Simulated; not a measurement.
**Worked sum: formation energy of Zn3GaAsSe3 (Pmm2) from the elements**

Subject: the formation energy of Zn3GaAsSe3 (Pmm2) from the elements. Reaction: Ga (Cmce) + As (R-3m) + 3 Se (P3₁21) + 3 Zn (hcp) → Zn3GaAsSe3 (Pmm2). Negative: the products are lower in energy. The value is per atom of the solid.

Zn3GaAsSe3 (Pmm2), 8 atoms in the cell; this is a structure built by hand that this text hasn't matched to a measured one. Conventional cell: a = 3.999 Å, b = 8.039 Å, c = 5.660 Å, α = 90.00°, β = 90.00°, γ = 90.00°.

The program with PAW potentials; structures come from PBE+D3(BJ) relaxations, nuclei static, no net charge. The program runs with its default PAW set. Other levels take these structures. The lattices are those relaxed with PBE+D3(BJ), so at other levels the solids can be strained, which adds to the spread.

Total energies of the cells in eV, at zero smearing width. They compare only within one column; the weights balance every element.

```
cell               atoms  weight    PBE+D3(BJ)           LDA
-----------------  -----  ------  ------------  ------------
Zn3GaAsSe3 (Pmm2)      8      +4  -35010.77359  -34373.54012
Ga (Cmce)              4      −1  -15133.25202  -14827.88016
As (R-3m)              2      −2   -9713.10870   -9547.34032
Se (P3₁21)             3      −4  -16408.21898  -16149.75143
Zn (hcp)               2      −6   -6638.89362   -6492.49100
```

PBE+D3(BJ): 4 × (-35010.77359) − (-15133.25202) − 2 × (-9713.10870) − 4 × (-16408.21898) − 6 × (-6638.89362) = -17.387 eV; dividing by 32 atoms gives -0.54 eV/atom.

LDA: 4 × (-34373.54012) − (-14827.88016) − 2 × (-9547.34032) − 4 × (-16149.75143) − 6 × (-6492.49100) = -17.648 eV; dividing by 32 atoms gives -0.55 eV/atom.

What follows from the PBE+D3(BJ) value: A formula unit of Zn3GaAsSe3 has 8 atoms, so it forms with -0.5434 × 8 = -4.347 eV, or -419.4 kJ/mol at 96.485 kJ/mol per eV.
